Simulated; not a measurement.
A calculation on GaAsO4 (P3₁21, No. 152) returned lattice constant a 4.996 Å, lattice parameter c 11.570 Å, equilibrium volume per atom 13.89 Å³/atom, bulk modulus 38.0 GPa, cohesive energy 4.54 eV/atom.

**Question.** Which level of theory produced these numbers?
A) LDA
B) PBE-D4
C) RPBE
D) rVV10

**Answer.** D, rVV10

The others give: PBE-D4 4.961 Å, 11.494 Å, 13.61 Å³/atom, 37.3 GPa, 4.69 eV/atom; RPBE 5.219 Å, 11.791 Å, 15.45 Å³/atom, 33.6 GPa, 4.09 eV/atom; LDA 4.897 Å, 11.298 Å, 13.03 Å³/atom, 36.0 GPa, 5.53 eV/atom.

Unless a cell is named, each level is at its own relaxed cell (LDA 13.04, PBE-D4 13.61, RPBE 15.45, rVV10 13.89 Å³/atom).

Caveats: the cell is over a tenth larger than the published one: the level's own overestimate first of all, though another phase or state, or a fault of the published cell, is possible (RPBE); the relaxation could not lower the start's symmetry, so the cell can be a saddle point above a distorted one (PBE-D4, RPBE, LDA, rVV10). The program's density-functional and Hartree–Fock values are scalar-relativistic unless marked +SOC, with PAW data made under PBE.
